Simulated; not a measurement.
Structures of equal composition on the (0001) surface of wurtzite GaN (Ga plane on top): 2x2 Si adatom at H3; 2x2 Si adatom at T4. The slabs share one bottom face, and each structure is named by its start. These are constructed structures in small cells; real faces may alloy, dewet or reconstruct in larger ones, and not all known structures of the face are among them. Slabs of about 14 Å, Fermi-Dirac smearing of 0.025 eV. Bottom of the slabs: H caps. Relaxed from the named starts with such symmetry as they have, on meshes of like density; energies extrapolated to zero smearing; spin only where a row says so; no spin-orbit coupling, no U. Brackets mark spin-polarised runs, whose order is one that fits the cell. Where a second, spin-polarised start was run, the lower counts.

All values below come from r2SCAN, at the PBE geometry (plane waves to 500 eV, PAW).

### Question
Put the candidates in order of energy per 1x1 cell, lowest first, for r2SCAN, at the PBE geometry.

### Answer
2x2 Si adatom at H3 (0.000 eV [spin, 1.0 μB a 2x2 cell], gap 0.77 eV on the mesh), 2x2 Si adatom at T4 (0.069 eV [spin, 0.9 μB a 2x2 cell], no gap on the mesh)
